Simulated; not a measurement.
The parent structure is SrCl$_{2}$ in the fluorite structure (space group Fm-3m, No. 225; a = 6.908 Å). Axes: x, y, z lie along the cube axes.

All numbers come from PBEsol, without spin-orbit coupling.

Strains are applied to the cell and any free atomic positions relax.

One change was made to it. Results:

```tsv
quantity	base	after
shortest interatomic distance	2.991 Å	3.011 Å
smallest direct gap	5.34 eV	5.31 eV
band gap	5.25 eV	5.12 eV
```

Question: Name the change that was made.
A. uniaxial strain ε_zz = +2.00 %
B. uniaxial strain ε_zz = −2.00 %
C. uniaxial strain ε_zz = −1.50 %
D. uniaxial strain ε_zz = +1.00 %
E. uniaxial strain ε_zz = −0.50 %

Answer: A, uniaxial strain ε_zz = +2.00 %. For comparison, the band gap in the other runs: uniaxial strain ε_zz = +1.00 % gives 5.19 eV; uniaxial strain ε_zz = −1.50 % gives 5.23 eV; uniaxial strain ε_zz = −0.50 % gives 5.25 eV; uniaxial strain ε_zz = −2.00 % gives 5.22 eV.

No phonon test of stability was made.
